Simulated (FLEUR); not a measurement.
## Several settings converged on Zr (P-3m1, 2 atoms in the cell)

```yaml
crystal:
  lattice:
    - [1.62308, -2.81125, 0.00000]
    - [1.62308, 2.81125, 0.00000]
    - [0.00000, 0.00000, 5.17575]
  atoms:
    - { symbol: Zr, position: [0.33333, 0.66667, 0.25966] }
    - { symbol: Zr, position: [0.66667, 0.33333, 0.75000] }
```

Base method: PBE, all-electron FLAPW (FLEUR), scalar-relativistic valence run with FLEUR.

Base settings: Kmax = 3.8 1/bohr; GmaxXC = 11.4 1/bohr; xcFunctional = pbe; jspins = 1; l_soc = F; mode = hist; fermiSmearingEnergy = 0.00367493 Htr; mesh (inpgen div1-3) = 5 5 3; inpgen gamma flag = false; Gmax = 11.4 1/bohr.

Core times come from one kind of shared machine, to one figure; runs under 30 s give none.

**Shifted k-point meshes**

Only quantities that move along the ladder and can be compared are tabulated.

| kpt_div | free energy less the last step's (meV/atom) | core time / last (rough) |
|---|---|---|
| 2 2 2 | 254.65 | – |
| 4 4 2 | -29.91 | – |
| 6 6 4 | 0.78 | 0.08 |
| 10 10 6 | -0.04 | 0.2 |
| 14 14 8 | 0.00 | 1 |

Coarsest kpt_div that holds the free energy within 1 meV/atom of the last step, with all finer ones: 6 6 4, at about 0.08 of the last step's time; the step before is off by 30 meV/atom.

**The k-point mesh at a smearing width of 0.3 eV**

In this ladder: fermiSmearingEnergy = 0.0110248 Htr. Moved along: kpt_gamma.

Only quantities that move along the ladder and can be compared are tabulated.

```csv
kpt_div,free energy less the last step's (meV/atom),core time / last (rough)
4 4 3,11.31,–
6 6 4,-0.94,–
9 9 5,-0.07,0.2
13 13 7,0.00,0.7
15 15 9,0.00,1
```

Coarsest kpt_div that holds the free energy within 5 meV/atom of the last step, with all finer ones: 6 6 4; the step before is off by 11 meV/atom.

**The mesh under tetrahedron occupations**

In this ladder: mode = tetra; fermiSmearingEnergy = 0.0001 Htr; kpt_gamma = true.

Only quantities that move along the ladder and can be compared are tabulated.

| kpt_div | free energy less the last step's (meV/atom) | core time / last (rough) |
|---|---|---|
| 5 5 3 | 28.07 | – |
| 6 6 4 | 17.71 | 0.06 |
| 7 7 4 | 16.46 | – |
| 11 11 6 | 9.39 | 0.1 |
| 14 14 8 | 4.67 | 0.3 |
| 22 22 12 | 0.00 | 1 |

Coarsest kpt_div that holds the free energy within 2 meV/atom: not settled: the last two steps still differ by 4.7 meV/atom, over half the tolerance, so the ladder does not show it.

On the base run: the starting cell has typed, rounded lattice constants, without a prior relaxation at this level. Its lattice was rescaled by up to half a per cent. One atom was moved a little off its site on purpose. Values depend on the basis (sphere radii, cutoffs, local orbitals), which need not be converged.
